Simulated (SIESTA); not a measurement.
**Short convergence ladders for GaSe (R3m, 4 atoms in the cell)**

```
CELL_PARAMETERS angstrom
      1.89653     1.09496     8.74822
     -1.89653     1.09496     8.74822
      0.00000    -2.18992     8.74822
ATOMIC_POSITIONS crystal
  Ga 0.95510 0.95510 0.95510
  Ga 0.04646 0.04646 0.04646
  Se 0.24233 0.24233 0.24233
  Se 0.42403 0.42403 0.42403
```

Base method: GGA PBEsol, numerical atomic orbitals DZP, PseudoDojo PBEsol standard norm-conserving potentials (rewritten from UPF to PSML) run with SIESTA.

Base settings: XC.functional = GGA; XC.authors = PBEsol; potentials = PseudoDojo PBEsol standard; PAO.BasisSize = DZP; PAO.EnergyShift = 0.005 Ry; MeshCutoff = 300 Ry; kgrid.MonkhorstPack = 3 3 3; OccupationFunction = FD; ElectronicTemperature = 10 K; MaxSCFIterations = 150.

**The cutoff of the real-space grid**

The second cell is the first with its lattice scaled by 0.98.

The k-mesh stays at the base's, so the ladder's end is converged at best in this setting alone.

Only quantities that move along the ladder and can be compared are tabulated; the gap is left out on so coarse a mesh.

```csv
MeshCutoff,free energy less the last step's (meV/atom),energy of the compressed cell less the first (meV/atom),pressure (GPa),largest difference of a force vector from the last step's (eV/Å)
105 Ry (105 Ry used),-205.92,55.68,3.74,0.252
135 Ry (148 Ry used),-79.15,11.03,2.49,0.010
165 Ry (187 Ry used),-37.28,39.32,2.09,0.011
210 Ry (231 Ry used),-16.70,37.30,1.87,0.002
240 Ry (293 Ry used),-4.11,24.72,1.76,0.002
300 Ry (333 Ry used),0.00,31.88,1.71,0.000
```

The energy of the compressed cell less the first is not settled: it jumps up and down with the grid, and still goes from 24.72 to 31.88 meV/atom over the last step. These jumps are errors of the real-space grid, not the crystal's response to compression.

Coarsest MeshCutoff that holds the free energy within 5 meV/atom: not settled: the last two steps still differ by 4.1 meV/atom, over half the tolerance, so the ladder does not show it.

Coarsest MeshCutoff that holds the forces within 0.02 eV/Å of the last step, with all finer ones: 135 Ry (148 Ry used); the step before is off by 0.25 eV/Å.

Coarsest MeshCutoff that holds the pressure within 0.5 GPa of the last step, with all finer ones: 165 Ry (187 Ry used); the step before is off by 0.78 GPa.

**The setting basis size**

Level: DFT, GGA PBEsol, numerical atomic orbitals TZDP, PseudoDojo PBEsol standard norm-conserving potentials (rewritten from UPF to PSML).

Moved along: PAO.BasisSize.

The second cell is the first with its lattice scaled by 0.98.

The mesh stays at the base's, so the ladder's end is converged at best in this setting alone.

The sets are ordered by size and need not be nested.

The real-space grid stays at 300 Ry, where the energy of compression is not settled (24.72 to 31.88 meV/atom over the grid's last step). The small differences in it from DZ to TZDP may therefore be partly grid error.

Only quantities that move along the ladder and can be compared are tabulated; the gap is left out on so coarse a mesh.

```csv
basis (functions),energy of the compressed cell less the first (meV/atom),pressure (GPa),largest difference of a force vector from the last step's (eV/Å)
SZ (36),79.71,6.23,0.617
DZ (52),35.09,1.96,0.320
DZP (72),31.88,1.71,0.201
TZDP (108),29.04,1.53,0.000
```

Coarsest basis (functions) that holds the energy of the compressed cell less the first within 2 meV/atom: not settled: the last two steps still differ by 2.8 meV/atom, over half the tolerance, so the ladder does not show it.

Coarsest basis (functions) that holds the forces within 0.02 eV/Å: not settled: the last two steps still differ by 0.20 eV/Å, over half the tolerance, so the ladder does not show it.

Coarsest basis (functions) that holds the pressure within 1 GPa of the last step, with all finer ones: DZ (52); the step before is off by 4.7 GPa.

On the base run: the starting cell comes from a database of computed structures (which also holds hypothetical and non-ambient phases and stackings), without a prior relaxation at this level. Its lattice was rescaled by up to half a per cent. One atom was moved a little off its site on purpose. Values carry the incompleteness of an atom-centred basis.
